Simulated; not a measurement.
## ZrO2 (P4₂/nmc, No. 137; high-temperature phase): properties by level of theory

```json
[
 {"level (code)": "RPBE", "equilibrium lattice constant a (Å)": "3.645", "lattice parameter c (Å)": "5.373", "band gap (eV)": "4.05"},
 {"level (code)": "PBE-D3(BJ)", "equilibrium lattice constant a (Å)": "3.601", "lattice parameter c (Å)": "5.223", "band gap (eV)": "4.05"},
 {"level (code)": "r²SCAN", "equilibrium lattice constant a (Å)": "3.601", "lattice parameter c (Å)": "5.228", "band gap (eV)": "(withheld)"},
 {"level (code)": "r²SCAN-D4", "equilibrium lattice constant a (Å)": "3.595", "lattice parameter c (Å)": "5.211", "band gap (eV)": "(withheld)"},
 {"level (code)": "HSE06", "equilibrium lattice constant a (Å)": "3.588", "lattice parameter c (Å)": "(withheld)", "band gap (eV)": "5.67"}
]
```

Task: Some entries are withheld; supply them.

Result: 
- r²SCAN, band gap (eV): 4.56
- r²SCAN-D4, band gap (eV): 4.61
- HSE06, lattice parameter c (Å): 5.201

Computed values are for a static lattice. Levels without +SOC have no spin–orbit coupling; where heavier elements are present it shifts gaps, mostly down, and can invert bands.  Band gaps are at the measured cell; PBE-D3(BJ) at the level's own relaxed cell; r²SCAN-D4 at the level's own equilibrium cell. Cutoffs and k meshes differ between the levels. The program's density-functional and Hartree–Fock values are scalar-relativistic unless marked +SOC, with PAW data made under PBE.

The program's density-functional and Hartree–Fock values are scalar-relativistic unless marked +SOC, with PAW data made under PBE.

Computed values are for the static lattice.
